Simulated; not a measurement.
Ladder of methods for the formation enthalpy of rock-salt LaSe

Reference value: -2.099 eV/atom (measured, 298 K, copied from a table, unchecked, no zero-point or thermal correction; as tabulated in Wang et al. (2021), doi:10.1038/s41598-021-94550-5).

Problem. What do LDA, PBE, PBEsol, HSE06, PBE0 give, and how far is each from the reference?

Solution. 
```tsv
level (code)	value (eV/atom)	difference (eV/atom)
LDA	-2.053	+0.046
PBE	-1.992	+0.107
PBEsol	-2.028	+0.071
HSE06	-2.198	-0.099
PBE0	-2.207	-0.108
```

Nearest, and too close to rank with a margin of 0.050 eV/atom (twice that across the reference) picked here for doubts on the reference and the settings, and for temperature and zero-point motion: LDA (+0.046 eV/atom), PBEsol (+0.071 eV/atom), HSE06 (-0.099 eV/atom), PBE0 (-0.108 eV/atom). Within 0.3 eV/atom: LDA, PBE, PBEsol, HSE06, PBE0. Of the first-principles levels, DFT without exact exchange (LDA, PBE, PBEsol) would do here.

The reference has no zero-point or thermal correction, while the calculations are for a static lattice, so the differences are not the levels' errors alone.  Density-functional levels without +SOC have no spin–orbit coupling, which shifts binding energies of heavy elements. PBE, HSE06, PBE0: trigonal selenium, which serves as a reference, relaxed to a cell well above its measured volume, and further above it under the two hybrids than under PBE. LDA and PBEsol: it relaxed to a cell well below that volume. Each level is taken at its own relaxed cell. Cutoffs and k meshes differ between the levels. The program's density-functional and Hartree–Fock values are scalar-relativistic unless marked +SOC, with PAW data made under PBE.

Differences are worked out from the printed values.

The program is a first-principles code.
